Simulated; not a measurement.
For BaSi2 (model structure, started from the Al2Cu type, P4/mmm, No. 123, run in a 6-atom cell; a and c are those of the 3-atom primitive cell), PBE (plane waves, PAW) gives:

```
Quantity                     Value
-------------------  -------------
lattice parameter a        3.689 Å
lattice parameter c        5.656 Å
formation enthalpy   0.055 eV/atom
```

### Question
What does PBE-D3(BJ) (plane waves, PAW) give for the same quantities?

### Answer

- lattice constant a: 3.619 Å (drops by 1.9 %)
- lattice parameter c: 5.614 Å (decreases by 0.7 %)
- formation enthalpy: -0.004 eV/atom (moves by -0.059 eV/atom)

Changes are worked out from the printed values.

Unless a cell is named, each level is at its own relaxed cell (PBE 25.66, PBE-D3(BJ) 24.50 Å³/atom).

The program's density-functional and Hartree–Fock values are scalar-relativistic unless marked +SOC, with PAW data made under PBE.

A model structure was made by putting elements into a prototype or built by hand; it is no filed structure, need not be a known phase, and can be a saddle point held by its symmetry.
